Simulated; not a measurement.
Start from SiC in the zinc blende structure (space group F-43m, No. 216).

```
SiC
1.0
    0.00000     2.18988     2.18988
    2.18988     0.00000     2.18988
    2.18988     2.18988     0.00000
Si C
1 1
Direct
  0.00000   0.00000   0.00000
  0.25000   0.25000   0.25000
```

Cartesian axes are those of the cell as printed.

The values are results of PBE (PAW; 420 eV plane waves; no spin-orbit coupling), not measurements.

Base values:

- Electron mass: 0.68 mₑ along k, 0.23 mₑ across (at X)

Perturbation: tensile biaxial strain of 3.00 % in the plane normal to [001], as in epitaxy on a mismatched substrate; the out-of-plane cell vector and the atoms relax.

Task: What does the calculation give for the hole mass, in-plane stress and electron mass after the change?

Result: The hole mass is 0.35 mₑ out of plane, 0.57 mₑ in plane (at Γ); the mean in-plane stress (compression positive) is -11.6 GPa; the electron mass changes from 0.68 mₑ along k, 0.23 mₑ across (at X) to 0.64 mₑ along k, 0.24 mₑ across (at X).

The levels and masses belong to the bands next to the band gap. Masses are band curvatures over ±0.01 Å⁻¹ around the edge. Along k means along the line from Γ to the band edge. Whether these cells are dynamically stable was not tested.
